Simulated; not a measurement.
# Ag3SI: pressure series

Take Ag₃SI in the anti-perovskite structure (space group Pm-3m, No. 221; a = 4.8687 Å) as the base.

Cell and atoms are relaxed at each pressure.

Levels (PAW): PBEsol (420 eV, spin-orbit coupling left out); HSE06 (420 eV, no SOC).

Band gaps by level, all at the geometries relaxed with PBEsol:

```
case               PBEsol       HSE06
----------------  -------  ----------
base              0.71 eV     1.83 eV
pressure −2 GPa   0.62 eV  (withheld)
pressure −1 GPa   0.67 eV     1.79 eV
pressure 0.3 GPa  0.73 eV  (withheld)
pressure 0.7 GPa  0.75 eV  (withheld)
pressure 1.5 GPa  0.78 eV     1.90 eV
pressure 3 GPa    0.80 eV     1.96 eV
pressure 5 GPa    0.76 eV     1.96 eV
```

Question: Some entries are withheld; estimate them.

Answer: 
- pressure −2 GPa, HSE06: 1.74 eV
- pressure 0.3 GPa, HSE06: 1.84 eV
- pressure 0.7 GPa, HSE06: 1.86 eV

Single points use the geometry relaxed with PBEsol. The hybrid gap comes from the SCF mesh plus the semilocal run's edge points and a few special points and is an upper bound. With I present, leaving out spin-orbit coupling can change the band edges. Load acts through the strain it causes; cell and atoms are relaxed under it. No phonon test of stability was made. No other phases were tried under pressure.
